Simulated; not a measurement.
**Convergence study of the k-point mesh for BAs (R3m, 2 atoms in the cell)**

```
CELL_PARAMETERS angstrom
      0.00000     2.38283     2.38283
      2.38283     0.00000     2.38283
      2.38283     2.38283     0.00000
ATOMIC_POSITIONS crystal
  B  0.00606 0.00606 0.00606
  As 0.25000 0.25000 0.25000
```

Computed with PBE, PAW files (plane waves).

Base settings: basis.ecutwfc = 420 eV; kpoints.mp_grid.grid = 9 9 9; hamiltonian.xc = pbe; hamiltonian.pseudopotentials = {kind: paw} (the program's default PAW files); scf.occupations.method = fermi_dirac; scf.occupations.width = 0.02 eV.

The second cell is the first with its lattice scaled by 0.98.

Only quantities that move along the ladder and can be compared are tabulated.

The count of work is k-points × plane waves × bands × iterations; it is no time. 

The starting cell has typed, rounded lattice constants, without a prior relaxation at this level. Its lattice was rescaled by up to half a per cent. One atom was moved a little off its site on purpose. In the base run, with a pressure of about 4 GPa the cell is away from its equilibrium volume at this level. The program's pressure includes its estimate of the finite-basis (Pulay) stress.

Steps (kpoints.mp_grid.grid): 2 2 2; 3 3 3; 4 4 4; 5 5 5; 6 6 6; 7 7 7; 8 8 8; 9 9 9; 10 10 10; 11 11 11; 13 13 13; 14 14 14; 15 15 15; 17 17 17; 19 19 19; 21 21 21; 23 23 23; 26 26 26.

### Question
What is the coarsest kpoints.mp_grid.grid that holds the pressure within 1 GPa of the last step, with all finer ones?

### Answer
4 4 4, at 0.0079 of the last step's count of work; the step before is off by 2.4 GPa.

### Question
What is the coarsest kpoints.mp_grid.grid that holds the forces within 0.02 eV/Å of the last step, with all finer ones?

### Answer
5 5 5, at 0.012 of the last step's count of work; the step before is off by 0.036 eV/Å.

### Question
What is the coarsest kpoints.mp_grid.grid that holds the energy of the compressed cell less the first within 0.5 meV/atom of the last step, with all finer ones?

### Answer
6 6 6, at 0.019 of the last step's count of work; the step before is off by 0.97 meV/atom.

```csv
kpoints.mp_grid.grid,free energy less the last step's (meV/atom),energy of the compressed cell less the first (meV/atom),pressure (GPa),largest difference of a force vector from the last step's (eV/Å),gap on the mesh (eV),count of work / last
2 2 2,1456.70,107.53,16.07,0.339,0.991,0.0021
3 3 3,321.87,56.31,6.39,0.102,1.021,0.0036
4 4 4,90.10,46.88,4.59,0.036,1.112,0.0079
5 5 5,28.36,44.49,4.14,0.013,0.949,0.012
6 6 6,9.62,43.80,4.02,0.005,1.056,0.019
7 7 7,3.45,43.59,3.99,0.002,0.972,0.027
8 8 8,1.31,43.52,3.98,0.001,0.970,0.039
9 9 9,0.51,43.51,3.98,0.000,0.999,0.051
10 10 10,0.20,43.52,3.98,0.000,0.955,0.070
11 11 11,0.08,43.52,3.98,0.000,0.987,0.088
13 13 13,0.01,43.52,3.98,0.000,0.961,0.14
14 14 14,0.00,43.52,3.98,0.000,0.973,0.17
15 15 15,0.00,43.53,3.98,0.000,0.955,0.21
17 17 17,0.00,43.53,3.98,0.000,0.958,0.30
19 19 19,0.00,43.52,3.98,0.000,0.965,0.41
21 21 21,0.00,43.52,3.98,0.000,0.964,0.54
23 23 23,0.00,43.52,3.98,0.000,0.957,0.70
26 26 26,0.00,43.52,3.98,0.000,0.961,1.0
```

The energy difference between the two cells stays within 1 meV/atom of the last step's from 5 5 5 on, the total only from 9 9 9 on: much of the error is common to both cells and cancels.

The gap on the mesh jumps up and down from mesh to mesh; it is no smooth measure of convergence.

Keys are those of the program.
